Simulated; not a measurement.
Starting structure for a constructed model of the (0001) surface of hcp Zr, a pseudomorphic layer of Mo in the host's stacking (bottom of the slab: a bare face, its two planes held).

```yaml
crystal:
  lattice:
    - [3.23249, 0.00000, 0.00000]
    - [-1.61625, 2.79942, 0.00000]
    - [0.00000, 0.00000, 32.00000]
  atoms:
    - { symbol: Zr, position: [0.66667, 0.33333, 0.25345] }
    - { symbol: Zr, position: [0.33333, 0.66667, 0.33423] }
    - { symbol: Zr, position: [0.66667, 0.33333, 0.41502] }
    - { symbol: Zr, position: [0.33333, 0.66667, 0.49580] }
    - { symbol: Zr, position: [0.66667, 0.33333, 0.57658] }
    - { symbol: Zr, position: [0.33333, 0.66667, 0.65736] }
    - { symbol: Mo, position: [0.66667, 0.33333, 0.74655] }
```

These are PBE (plane waves to 420 eV, PAW) values and carry that method's errors.

Set-up: 7 atoms, 15.8 Å thick at the start; mesh 13x13x1; 0.1 eV smearing; dipole correction on; 2 atoms held, the rest relaxed; symmetry of the start imposed; no spin, no spin-orbit, no U. Held atoms (counted from 1): 1, 2.

**Question.** Which atoms move most when this structure relaxes, how far, and what energy is gained?

**Answer.** the energy falls by 0.91 eV. It is one candidate, not shown to be the stable structure of the face. Moves over a fifth of the largest (Å, atoms counted from 1):

| atom | Δx | Δy | Δz |
|---|---|---|---|
| Mo7 | 0.00 | 0.00 | -0.79 |

Path of the relaxation:

```
step  E − E_final (eV)  largest force component (eV/Å)
----  ----------------  ------------------------------
1                0.912                           1.517
2                0.485                           1.106
3                0.209                           0.973
4                0.032                           0.432
5                0.003                           0.084
6                0.000                           0.023
7                0.000                           0.003
```
